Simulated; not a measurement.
Take ZrSe$_{2}$ in the CdI2 type structure (space group P-3m1, No. 164; a = 3.660 Å, c = 5.841 Å; layered, stacked along the Cartesian z axis; relaxed with 0.1 eV smearing) as the base. Axes: x lies along a and z along c of the hexagonal cell.

Method: plane-wave PAW DFT at the PBEsol-D3(BJ) level (unnamed code 420 eV), without spin-orbit coupling, earlier PAW set.

The change: the cell is compressed by 1.48 % along z with no lateral relaxation, atoms relaxed at fixed cell.

Q: Predict the stress tensor and what it implies for the stiffness.

A: Stress of the strained cell less that of the base (GPa, compression positive):
```
    0.3     0.0     0.0
    0.0     0.3     0.0
    0.0     0.0     1.4
```

Then −Δσ_ii/ε with ε = -0.0148 gives secant stiffness values (nonlinear terms included at this strain): C33 ≈ 92 GPa, C13 ≈ 20 GPa and C23 ≈ 20 GPa.

No phonon test of stability was made. All final runs are without spin polarisation.
